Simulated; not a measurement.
Run on CsGeI3 (Cm, 5 atoms in the cell): dielectric-response calculation.

Method: LDA (PW92), default PAW files made with PBE (plane waves).

```xyz
5
Lattice="4.3664 -4.2369 0.0000 4.3664 4.2369 0.0000 -0.3252 0.0000 6.1379" Properties=species:S:1:pos:R:3 pbc="T T T"
Cs     7.7648     0.0000     3.6005
Ge     3.2107     0.0000     0.8233
I      3.4057     0.0000     3.5647
I      5.7715    -2.1655     0.5723
I      5.7715     2.1655     0.5723
```

Reference input (self-consistent single point, DFT, LDA (PW92), plane waves, default PAW files made with PBE): basis.ecutwfc = 30.9 Ry; kpoints.mp_grid.grid = 3 3 3; hamiltonian.xc = lda; hamiltonian.pseudopotentials = {kind: paw} (the program's default PAW files); scf.occupations.method = fixed. This run's input differs from it in these lines:

Input:
```diff
@@ -12,3 +12,3 @@
 basis:
-  ecutwfc: 30.9 Ry
+  ecutwfc: 18.4 Ry
 kpoints:
@@ -20,6 +20,3 @@
   occupations: { method: fixed }
-output:
-  forces: true
-  eigenvalues: true
-  stress: true
+dielectric: {}
```

The program printed (abridged):

```
SCF iter   1: F=—  HF=-31788.429926 eV  |F-HF|=—  |Δ(HF+E_count)|=         —  Δρ=8.84e-3  dr2=7.88e-2  ethr=1.77e-3  ⟨swp⟩=5.5  Hψ=2052  notcnv=0  defer=68
all-band conjugate gradients solve this SCF's bands
preconditioner: auto → Resta (q_TF=auto, 2.263 Å⁻¹)
SCF iter   2: F=—  HF=-31788.236953 eV  |F-HF|=—  |Δ(HF+E_count)|=   1.93e-1  Δρ=4.34e-3  dr2=2.27e-2  ethr=1.07e-4  ⟨swp⟩=2.0  Hψ=1291  notcnv=0  defer=81
   [... lines left out ...]
SCF iter   7: F=—  HF=-31788.227388 eV  |F-HF|=—  |Δ(HF+E_count)|=   7.65e-7  Δρ=3.70e-6  dr2=4.54e-8  ethr=1.26e-9  ⟨swp⟩=2.0  Hψ=812  notcnv=0  defer=64
SCF iter   8: F=—  HF=-31788.227388 eV  |F-HF|=—  |Δ(HF+E_count)|=  1.67e-10  Δρ=1.42e-6  dr2=6.95e-9  ethr=6.14e-11  ⟨swp⟩=2.0  Hψ=1105  notcnv=0  defer=64
SCF iter   9: F=—  HF=-31788.227388 eV  |F-HF|=—  |Δ(HF+E_count)|=   1.20e-9  Δρ=2.83e-7  dr2=2.93e-10  ethr=9.39e-12  ⟨swp⟩=2.0  Hψ=1105  notcnv=0  defer=64
SCF iter  10: F=-31788.227388 eV  HF=-31788.227388 eV  |F-HF|=3.64e-12  |Δ(HF+E_count)|=  6.55e-11  Δρ=6.38e-8  dr2=1.40e-11  ethr=1.00e-12  ⟨swp⟩=13.6  Hψ=2837  notcnv=0
SCF 1 converged in 10 iterations: F = -31788.227388 eV  dr2 = 1.40e-11
DFPT response loops at Γ: preconditioner auto → Resta (q_TF=auto, 2.263 Å⁻¹)  ε∞=4.7 (no band partly filled) …
── the response to a field inside a basis, on 8×8×8 k-points: an SCF that follows is theirs, and a resumed run solves both again ──
Crystal: 5 atoms, lattice volume = 227.100 Å³
Bands: 38, of which v1, the nominal top of the filled ones, is band 37 counted from 1 (36 counted from 0)
k-points: 144
Initial density: handed on by an earlier stage of this run
Initial wavefunctions: pseudopotential atomic-orbital guess (no wavefunctions were taken with the density)
Eigensolver: Dense (144 Hₖ)
   [... lines left out ...]
WARN: field response: inside a basis, on 8×8×8 points, no mesh in reach settles it …
Free energy (F): -31788.227388 eV
Fermi energy:    3.315006 eV
   [... lines left out ...]
    site 4:
        -1.93207   -1.44388   -0.16181
        -1.50147   -2.28075   -0.12860
        -0.20271   -0.16797   -0.67119
  Z* charge neutrality: 4.511e-2 e pre-enforcement
  solved inside a basis spanned on kpoints, on 8×8×8 k-points transformed towards the longest dipole, which do not settle them …
```

The run's two SCFs took 17 iterations in all.

Summary of the result:
- Free energy E − TS (on the zero of these files) = -31788.2274 eV
- Highest filled level on the 3×3×3 k-point mesh (on the code's own zero; the true top of the valence band lies higher, at the zone corner that this mesh misses) = 3.32 eV
- Gap on the 3×3×3 k-point mesh = 2.77 eV (far above the true LDA gap: the mesh misses the zone corner (½, ½, ½), where halide perovskites have their band edges)
- ε∞ on 8×8×8 k-points, with an estimated mesh error of 0.08 (xx, yy, zz) = 5.99, 6.16, 5.70
- Born charges at this mesh (mean of the diagonal, e) = Cs 1.38, Ge 3.37, I -1.49, I -1.63, I -1.63 (estimated mesh error 0.19 e, so the difference between the iodines is not resolved)

The starting cell comes from a database of computed structures (which also holds hypothetical and non-ambient phases and stackings), without a prior relaxation at this level. Its lattice was rescaled by up to half a per cent. Spin-orbit coupling is off. The cutoff lies below the one recommended for these files.

Cost on one core of a shared machine: roughly 4 min.
